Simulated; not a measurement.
Cost and result by functional for the adsorption energy of O on the 1x1 (100) surface of rock-salt TiN (cut with top plane N + Ti), one in a 2x2 cell, started at the site 'top Ti', in the program (plane waves, PAW). Single points on the PBE structure, on one kind of machine; costs are rough ratios of the slab run's core time (references not counted) to the cheapest single point. r2SCAN's cost holds its higher cutoff (500 against 420 eV). Differences are taken against r2SCAN for comparison alone: no measured value is at hand, so the table doesn't rank accuracy.

Host crystal: rock-salt TiN, a metal or without a clear band gap (PBE).

Slab: 33 atoms, 6.5 Å thick at the start under the adsorbate (thin: gaps and levels are the slab's own); k 5x5x1, smearing 0.1 eV, dipole-corrected; 16 atoms held, the rest relaxed; start symmetry kept, larger cells not searched; spin-polarised, no spin-orbit, no U, no dispersion correction. The starting moment vanished. At the end it is bonded to Ti. In PBE it is, or lies within 0.03 eV of, the lowest of the starts that converged. These notes are the PBE run's. r2SCAN: The program's check for a lower electronic state was not made. Adsorption energies are against ½ O2(g). A negative adsorption energy means that the adsorbate is more stable on the surface than in its reference.

```csv
functional,relative cost,adsorption energy (eV),less r2SCAN (eV)
RPBE,1,-2.86,0.33
r2SCAN,2,-3.18,0.00
PBE (the relaxed run's value),–,-2.88,0.30
```

The values span 0.33 eV, while the single points' costs differ by a factor of roughly 2. Differences are of unrounded values.

The program is a code for electronic structure.
